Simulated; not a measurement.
Results of r²SCAN+rVV10 (plane waves, PAW) for PbI2 (R-3m, No. 166, 6 atoms in the cell; start mp-540789).

Numerical settings: plane-wave cutoff 560 eV, 8×8×8 k mesh, Fermi–Dirac smearing 0.01 eV, scalar-relativistic PAW data made under PBE.

Cell (relaxed at this level):

```cif
data_I12Pb6
_chemical_formula_sum 'Pb6 I12'
_space_group_name_H-M_alt 'R-3m :H'
_space_group_IT_number 166
_space_group_name_Hall '-R 3 2"'
_cell_length_a 4.55914
_cell_length_b 4.55914
_cell_length_c 42.43180
_cell_angle_alpha 90.000
_cell_angle_beta 90.000
_cell_angle_gamma 120.000
loop_
_atom_site_label
_atom_site_type_symbol
_atom_site_symmetry_multiplicity
_atom_site_Wyckoff_symbol
_atom_site_fract_x
_atom_site_fract_y
_atom_site_fract_z
_atom_site_occupancy
Pb1 Pb 3 a 0.00000 0.00000 0.00000 1
Pb2 Pb 3 b 0.00000 0.00000 0.50000 1
I1 I 6 c 0.00000 0.00000 0.12231 1
I2 I 6 c 0.00000 0.00000 0.28899 1
```
(The calculation used a cell of 6 atoms; values per cell refer to that cell.)

Question: Predict the band gap.

Answer: 
- band gap: 2.60 eV

Spin–orbit coupling is not included; with these elements it can move the gap by several tenths of an eV or more.

A start named mp-… is a Materials Project structure, which need not be a measured phase.
